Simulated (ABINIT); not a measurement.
# σyy against uniaxial strain in zinc-blende AlN (space group 216): C12 (ABINIT, PBE)

```
AlN
1.0
    0.00000     2.20027     2.20027
    2.16727     0.00000     2.20027
    2.16727     2.20027     0.00000
Al N
1 1
Cartesian
  0.00000   0.00000   0.00000
  3.25091   3.30041   3.30041
```

Level of theory: PBE, norm-conserving pseudopotentials (PseudoDojo nc-sr-05 PBE standard) (plane waves; ABINIT 10.0.3). Settings: pseudos = [Al.upf, N.upf]; ecut = 55 Ha; occopt = 3; tsmear = 0.00036749 Ha; ngkpt = 14 14 14; nshiftk = 1; shiftk = 0 0 0; potentials = PseudoDojo nc-sr-05 PBE standard; nband = 9; kptopt = 1; nstep = 60; toldfe = 1e-09 Ha. The cell above is the first row's. The rows stretch one cube axis (x) by the strain ε and hold the other two. Stress is positive in tension. In all rows fractional positions and the k mesh are held.

```
ε (%)  σyy (GPa)
-----  ---------
-1.5           ?
-1.0       -1.52
-0.5       -0.74
0.0         0.02
0.5         0.74
1.0         1.45
1.5         2.12
2.0         2.77
```

Taking a parabola for σyy over the 7 complete rows: Least squares gives σyy = 0.016 + 1.4833·ε - 0.0533·ε². Residuals (row less fit): 0.001, -0.001, 0.004, -0.004, 0.004, -0.001, 0.001; standard error 0.004 (degrees of freedom: 4). The slope at ε = 0, 1.4833 GPa per cent, gives C12 ≈ 100 × 1.4833 = 148 GPa, for the static lattice.

Q: What does the fit predict for σyy at ε = -1.5, and how far is the calculated value from it?

A: σyy = 0.016 + 1.4833 × (-1.5) - 0.0533 × (-1.5)² = -2.329 GPa. The calculation gives -2.34 GPa, 0.011 GPa below the prediction (0.2 % of the range of σyy in the table). The row lies outside the fitted rows, so this is an extrapolation. From the scatter of the fitted rows alone, a prediction at this place has a standard error of 0.007 GPa, so the miss is 1.6 times that.

Carrying the step between the two nearest rows on in a straight line would have given -2.30, off by 0.04; series whose last step already gives the withheld value aren't shown. The reference cell has the volume at which an earlier scan in this program and functional put its minimum by a fit. This is a metastable polymorph. The runs keep the symmetry of the cell, so they don't test it for distortions. The unstrained cell stands at a pressure of -0.02 GPa, and the constants belong to that pressure. By symmetry this strain leaves no force on the atoms; the largest in the rows is 0.000 eV/Å. Cutoffs and mesh are single choices, not tested for convergence of this quantity. Series with a scatter that would blur these digits, or in which a gap closes, are not shown. Strain series were run only where this level's volume lies within 10 % of a first guess from the measured size.
